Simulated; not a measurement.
Cu on the 1x1 (100) surface of rock-salt TiC (cut with top plane C + Ti), one in a 2x2 cell, energies for each (37.6 Å²). Energies are against an atom of fcc Cu, without zero-point or thermal terms; each row is named by its start.

Host crystal: rock-salt TiC, a metal or without a clear band gap (PBE).

These are PBE (plane waves to 420 eV, PAW) values and carry that method's errors.

Model: 33-atom slab, 6.6 Å thick at the start under the adsorbate (thin: gaps and levels are the slab's own), 5x5x1 mesh, Fermi-Dirac 0.1 eV, dipole correction, 16 atoms held, the rest relaxed; each run with such symmetry as its start has; no spin, no spin-orbit, no U, no dispersion correction.

A negative adsorption energy means that the adsorbate is more stable on the surface than in its reference. Starts that drift may end in the same place. Heights count from the host atoms within 0.3 Å of the top one.

```json
[
 {"starting site": "top C", "E_ads (eV)": "1.36", "height (Å)": "1.92", "nearest host atom (Å)": "C 1.85", "bonded to": "C + 4 Ti", "Δ work function (eV)": "-1.19", "lateral drift (Å)": "0.0"},
 {"starting site": "top Ti", "E_ads (eV)": "?", "height (Å)": "2.34", "nearest host atom (Å)": "Ti 2.42", "bonded to": "Ti", "Δ work function (eV)": "-0.40", "lateral drift (Å)": "0.0"},
 {"starting site": "hollow C-C-Ti-Ti", "E_ads (eV)": "1.57", "height (Å)": "1.66", "nearest host atom (Å)": "C 2.15", "bonded to": "2 C + 2 Ti", "Δ work function (eV)": "?", "lateral drift (Å)": "0.0"},
 {"starting site": "bridge C-Ti (span 2.2 Å)", "E_ads (eV)": "1.36", "height (Å)": "1.92", "nearest host atom (Å)": "C 1.85", "bonded to": "C + 4 Ti", "Δ work function (eV)": "-1.19", "lateral drift (Å)": "1.1"}
]
```

**Question.** Some entries are withheld; supply them.

**Answer.** 
- top Ti, E_ads (eV): 2.69
- hollow C-C-Ti-Ti, Δ work function (eV): -1.12
